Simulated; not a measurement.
**A computed series for ZrO2: carrier doping**

Base system: ZrO₂ in the fluorite structure (space group Fm-3m, No. 225).

```xyz
3
Lattice="0.0000 2.5447 2.5447 2.5447 0.0000 2.5447 2.5447 2.5447 0.0000" Properties=species:S:1:pos:R:3 pbc="T T T"
Zr     0.0000     0.0000     0.0000
O      1.2723     1.2723     1.2723
O      3.8170     3.8170     3.8170
```

Carriers are added at fixed cell with a uniform background; the Fermi–Dirac width is that of 300 K.

Level of theory: r2SCAN/PAW, without spin-orbit coupling. All runs are non-spin-polarised, so magnetic states of the doped cells, which holes in O 2p bands can favour, were not tried.

Notes on the quantities. Fermi level from band edge: Fermi level relative to the doped band's edge (positive inside the band; to 0.05 eV).

```tsv
change	Fermi level from band edge	gap between the host's bands
undoped	–	3.89 eV
electrons 3.0×10^21 cm⁻³	+0.35 eV	3.94 eV
electrons 5.0×10^21 cm⁻³	+0.40 eV	3.98 eV
electrons 7.0×10^21 cm⁻³	+0.45 eV	4.01 eV
electrons 2.0×10^22 cm⁻³	+0.50 eV	4.19 eV
holes 3.0×10^21 cm⁻³	+0.25 eV	4.00 eV
holes 5.0×10^21 cm⁻³	+0.30 eV	4.07 eV
holes 7.0×10^21 cm⁻³	+0.40 eV	4.15 eV
holes 2.0×10^22 cm⁻³	+0.55 eV	4.62 eV
```

Carriers are added with a uniform compensating background; total energy and stress of such cells depend on the potential's zero and are not compared; many-body gap narrowing is missing at this level. Stability against distortions was not tested. This is not the structure that ZrO2 has at room temperature and ambient pressure.
